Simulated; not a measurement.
We consider CsCl-type TiCo, described by r²SCAN (PAW).

Settings: plane-wave cutoff 600 eV, 16×16×16 k mesh, Fermi–Dirac smearing 0.1 eV, finite displacements, no spin polarisation, scalar-relativistic PAW data made under PBE.

Computed at the level's own relaxed cell.

```xyz
2
Lattice="2.9508 0.0000 0.0000 0.0000 2.9508 0.0000 0.0000 0.0000 2.9508" Properties=species:S:1:pos:R:3 pbc="T T T"
Ti     0.0000     0.0000     0.0000
Co     1.4754     1.4754     1.4754
```

Harmonic phonon frequencies (cm⁻¹; i marks an imaginary mode):

| q point | frequencies |
|---|---|
| Γ | 0 0 0 228 228 228 |
| X | ___ |
| M | 105 105 120 168 285 285 |
| R | 130 130 130 285 285 285 |

Question: Some entries are withheld; supply them.

Answer: 
- X, frequencies: 130 130 161 161 179 325

No imaginary mode appears at these points.
